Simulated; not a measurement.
```
CELL_PARAMETERS angstrom
      2.98700     0.00000     0.00000
     -1.49350     2.58682     0.00000
      0.00000     0.00000    29.38790
ATOMIC_POSITIONS crystal
  Ta 0.00000 0.00000 0.00000
  Ta 0.33333 0.66667 0.08363
  Ta 0.66667 0.33333 0.16687
  Ta 0.00000 0.00000 0.25000
  Ta 0.33333 0.66667 0.33313
  Ta 0.66667 0.33333 0.41637
  Ta 0.00000 0.00000 0.50000
  Ta 0.66667 0.33333 0.58363
  Ta 0.33333 0.66667 0.66687
  Ta 0.00000 0.00000 0.75000
  Ta 0.66667 0.33333 0.83313
  Ta 0.33333 0.66667 0.91637
```

The numbers are results of PBE (plane waves to 420 eV, PAW), not measurements. Spin–orbit coupling is left out; the runs are not spin-polarised. Its k-point mesh 27×27×4, Fermi–Dirac width 0.1 eV.

This stack holds a planar fault. Which, and at what energy?

2 × twin boundary in 3C of Ta (in a parent form that need not be the stable one), layers hccccchccccc; about 140 mJ/m² each.
